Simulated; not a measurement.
## Short convergence ladders for InAs (R3m, 2 atoms in the cell)

```xyz
2
Lattice="0.0000 3.0209 3.0209 3.0209 0.0000 3.0209 3.0209 3.0209 0.0000" Properties=species:S:1:pos:R:3 pbc="T T T"
In     0.0289     0.0289     0.0289
As     1.5105     1.5105     1.5105
```

Base method: LDA (PW92), PAW files made with PBE (plane waves).

Base settings: basis.ecutwfc = 420 eV; kpoints.mp_grid.grid = 7 7 7; hamiltonian.xc = lda; hamiltonian.pseudopotentials = {kind: paw} (the program's default PAW files); scf.occupations.method = fermi_dirac; scf.occupations.width = 0.05 eV.

The count of work is k-points × plane waves × bands × iterations; it is no time. 

**The cutoff for other potential files**

Level: DFT, LDA (PW92), plane waves, harder PAW files (source: dft) made with PBE.

In this ladder: hamiltonian.pseudopotentials = {kind: paw, source: dft}.

The second cell is the first with its lattice scaled by 0.98.

The mesh stays at the base's, so the ladder's end is converged at best in this setting alone.

The first pressure column holds the program's estimate of the finite-basis (Pulay) stress, which hides part of the cutoff error; the other is without it.

Only quantities that move along the ladder and can be compared are tabulated.

```tsv
basis.ecutwfc	free energy less the last step's (meV/atom)	energy of the compressed cell less the first (meV/atom)	pressure (GPa)	pressure without the Pulay estimate (GPa)	largest difference of a force vector from the last step's (eV/Å)	count of work / last
320 eV	8659.17	112.15	-1.44	-246.73	0.036	0.12
390 eV	1701.64	11.21	-0.41	-61.92	0.008	0.14
495 eV	120.64	15.05	-0.39	-6.62	0.000	0.21
605 eV	4.91	15.66	-0.37	-0.72	0.000	0.27
710 eV	0.58	15.72	-0.37	-0.38	0.000	0.36
850 eV	0.31	15.73	-0.37	-0.38	0.000	0.46
1065 eV	0.10	15.73	-0.37	-0.37	0.000	0.64
1420 eV	0.00	15.73	-0.37	-0.37	0.000	1.0
```

Coarsest basis.ecutwfc that holds the pressure within 0.05 GPa of the last step, with all finer ones: 390 eV, at 0.14 of the last step's count of work; the step before is off by 1.1 GPa.

Coarsest basis.ecutwfc that holds the pressure without the Pulay estimate within 0.5 GPa of the last step, with all finer ones: 605 eV, at 0.27 of the last step's count of work; the step before is off by 6.2 GPa.

Coarsest basis.ecutwfc that holds the free energy within 0.5 meV/atom of the last step, with all finer ones: 850 eV; the step before is off by 0.58 meV/atom.

The energy difference between the two cells stays within 1 meV/atom of the last step's from 495 eV on, the total only from 710 eV on: much of the error is common to both cells and cancels.

At the lowest cutoff the pressure without the Pulay estimate lies 246 GPa under the last step's, the usual sign of Pulay stress in an incomplete plane-wave basis.

**The relaxed cell against the cutoff**

On InAs (F-43m, 2 atoms in the cell): atoms on their sites.

In this ladder: relax = cell and atoms.

The mesh stays at the base's, so the ladder's end is converged at best in this setting alone.

Only quantities that move along the ladder and can be compared are tabulated.

```tsv
basis.ecutwfc	relaxed volume (Å³/atom)	relaxation steps
250 eV	27.040	17
295 eV	27.418	8
355 eV	27.373	4
420 eV	27.366	4
505 eV	27.365	4
630 eV	27.365	4
840 eV	27.365	4
```

Coarsest basis.ecutwfc that holds the relaxed volume within 0.137 Å³/atom of the last step, with all finer ones: 295 eV; the step before is off by 0.32 Å³/atom.

At the lowest cutoff the cell relaxes to a volume 1.2 % smaller than at the highest. The program relaxes on a stress corrected for the finite basis.

On the base run: the starting cell has typed, rounded lattice constants, without a prior relaxation at this level. Its lattice was rescaled by up to half a per cent. One atom was moved a little off its site on purpose. The run gives no clean gap (levels at the Fermi energy touch, overlap or are partly filled at this smearing), which alone does not show that the compound is a metal.

Left out of this page: 1 run of the series failed or unconverged.

Keys are those of the program.
